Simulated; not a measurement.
A structure of Y-slab on InSe (a run towards one local minimum of the spacing) (with Se of the lower layer towards Y of the upper; layers strained to one cell) off equilibrium:

```yaml
crystal:
  lattice:
    - [6.97858, 0.00000, 0.00000]
    - [-3.48929, 6.04362, 0.00000]
    - [0.00000, 0.00000, 34.71000]
  atoms:
    - { symbol: Se, position: [0.33333, 0.00000, 0.25929] }
    - { symbol: Se, position: [0.66667, 0.66667, 0.25929] }
    - { symbol: Se, position: [0.00000, 0.33333, 0.25929] }
    - { symbol: In, position: [0.33333, 0.33333, 0.29617] }
    - { symbol: In, position: [0.66667, 0.00000, 0.29617] }
    - { symbol: In, position: [0.00000, 0.66667, 0.29617] }
    - { symbol: In, position: [0.33333, 0.33333, 0.37741] }
    - { symbol: In, position: [0.66667, 0.00000, 0.37741] }
    - { symbol: In, position: [0.00000, 0.66667, 0.37741] }
    - { symbol: Se, position: [0.33333, 0.00000, 0.41429] }
    - { symbol: Se, position: [0.66667, 0.66667, 0.41429] }
    - { symbol: Se, position: [0.00000, 0.33333, 0.41429] }
    - { symbol: Y, position: [0.33333, 0.66667, 0.49784] }
    - { symbol: Y, position: [0.33333, 0.16667, 0.49784] }
    - { symbol: Y, position: [0.83333, 0.66667, 0.49784] }
    - { symbol: Y, position: [0.83333, 0.16667, 0.49784] }
    - { symbol: Y, position: [0.50000, 0.50000, 0.57880] }
    - { symbol: Y, position: [0.50000, 0.00000, 0.57880] }
    - { symbol: Y, position: [0.00000, 0.50000, 0.57880] }
    - { symbol: Y, position: [0.00000, 0.00000, 0.57880] }
    - { symbol: Y, position: [0.33333, 0.66667, 0.65975] }
    - { symbol: Y, position: [0.33333, 0.16667, 0.65975] }
    - { symbol: Y, position: [0.83333, 0.66667, 0.65975] }
    - { symbol: Y, position: [0.83333, 0.16667, 0.65975] }
    - { symbol: Y, position: [0.50000, 0.50000, 0.74071] }
    - { symbol: Y, position: [0.50000, 0.00000, 0.74071] }
    - { symbol: Y, position: [0.00000, 0.50000, 0.74071] }
    - { symbol: Y, position: [0.00000, 0.00000, 0.74071] }
```

All values below come from PBE+D3(BJ) (plane waves to 420 eV, PAW). Scalar-relativistic, without spin–orbit coupling. Its k-point mesh 6×6×1, Fermi–Dirac width 0.05 eV. A dipole correction is on.

Q: What forces act on the atoms (eV/Å, in the order given)?

A: 
| atom | Fx | Fy | Fz |
|---|---|---|---|
| Se1 | -0.001 | 0.003 | -0.068 |
| Se2 | 0.003 | -0.001 | -0.068 |
| Se3 | -0.003 | -0.002 | -0.068 |
| In4 | -0.002 | 0.002 | 0.033 |
| In5 | -0.001 | -0.003 | 0.033 |
| In6 | 0.003 | 0.001 | 0.033 |
| In7 | 0.018 | -0.045 | -0.642 |
| In8 | 0.030 | 0.038 | -0.642 |
| In9 | -0.048 | 0.006 | -0.642 |
| Se10 | 0.040 | -0.082 | 1.131 |
| Se11 | -0.091 | 0.006 | 1.131 |
| Se12 | 0.051 | 0.076 | 1.131 |
| Y13 | 0.000 | 0.000 | -0.338 |
| Y14 | 0.128 | -0.154 | -0.333 |
| Y15 | -0.197 | -0.033 | -0.333 |
| Y16 | 0.070 | 0.188 | -0.333 |
| Y17 | -0.026 | 0.033 | -0.227 |
| Y18 | -0.015 | -0.039 | -0.227 |
| Y19 | 0.042 | 0.006 | -0.227 |
| Y20 | 0.000 | 0.000 | -0.155 |
| Y21 | 0.000 | 0.000 | 0.180 |
| Y22 | 0.006 | -0.003 | 0.177 |
| Y23 | -0.005 | -0.004 | 0.177 |
| Y24 | -0.001 | 0.007 | 0.177 |
| Y25 | -0.004 | 0.003 | 0.025 |
| Y26 | -0.001 | -0.005 | 0.025 |
| Y27 | 0.005 | 0.001 | 0.025 |
| Y28 | 0.000 | 0.000 | 0.020 |
